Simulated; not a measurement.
**Elastic constant C11 of L1₀ (CuAu-type) FePt at several levels of theory**

No measured value is used here. C11 is taken along the a axis of the two-atom primitive tetragonal cell (a = 2.73 Å in PBE), which is the [110] direction of the four-atom face-centred cell often used for L1₀.

**Question.** Put these levels in order of the elastic constant C11 that they give for L1₀ (CuAu-type) FePt, smallest first: LDA, PBE, PBEsol.

**Answer.** PBE (370 GPa), PBEsol (438 GPa), LDA (464 GPa)

Unless a cell is named, each level is at its own relaxed cell (LDA 13.03, PBE 14.02, PBEsol 13.42 Å³/atom).

Spin-polarised runs: PBE (parallel moments), PBEsol (parallel moments), LDA (parallel moments). Density-functional levels without +SOC have no spin–orbit coupling. Each level is taken at its own relaxed cell. The program's density-functional and Hartree–Fock values are scalar-relativistic unless marked +SOC, with PAW data made under PBE.
